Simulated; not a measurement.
Starting structure for the (111) surface of bcc Mo in its 1x1 cell, outermost plane spacing 0.91 Å in the ideal cut.

```yaml
crystal:
  lattice:
    - [4.47007, 0.00000, 0.00000]
    - [-2.23504, 3.87120, 0.00000]
    - [0.00000, 0.00000, 26.50000]
  atoms:
    - { symbol: Mo, position: [0.33333, 0.66667, 0.31062] }
    - { symbol: Mo, position: [0.66667, 0.33333, 0.34506] }
    - { symbol: Mo, position: [0.00000, 0.00000, 0.37949] }
    - { symbol: Mo, position: [0.33333, 0.66667, 0.41392] }
    - { symbol: Mo, position: [0.66667, 0.33333, 0.44835] }
    - { symbol: Mo, position: [0.00000, 0.00000, 0.48278] }
    - { symbol: Mo, position: [0.33333, 0.66667, 0.51722] }
    - { symbol: Mo, position: [0.66667, 0.33333, 0.55165] }
    - { symbol: Mo, position: [0.00000, 0.00000, 0.58608] }
    - { symbol: Mo, position: [0.33333, 0.66667, 0.62051] }
    - { symbol: Mo, position: [0.66667, 0.33333, 0.65494] }
    - { symbol: Mo, position: [0.00000, 0.00000, 0.68938] }
```

The numbers are results of PBE (plane waves to 420 eV, PAW), not measurements.

Slab: 12 atoms, 10.0 Å thick at the start (thin: gaps and levels are the slab's own); k 10x10x1, smearing 0.1 eV, dipole-corrected; all atoms relaxed; held to the start's symmetry, so lower structures may exist; no spin, no spin-orbit, no U.

Task: Which atoms move most when this structure relaxes, how far, and what energy is gained?

Result: the energy falls by 0.80 eV. Moves over a fifth of the largest (Å, atoms counted from 1):

```
atom    Δx    Δy     Δz
----  ----  ----  -----
Mo1   0.00  0.00   0.27
Mo12  0.00  0.00  -0.27
Mo3   0.00  0.00  -0.11
Mo10  0.00  0.00   0.11
Mo2   0.00  0.00   0.09
Mo11  0.00  0.00  -0.09
```

Path of the relaxation:

```
step  E − E_final (eV)  largest force component (eV/Å)
----  ----------------  ------------------------------
1                0.803                           2.219
2                0.108                           0.718
3                0.029                           0.417
5                0.006                           0.092
6                0.000                           0.047
7                0.000                           0.015
```
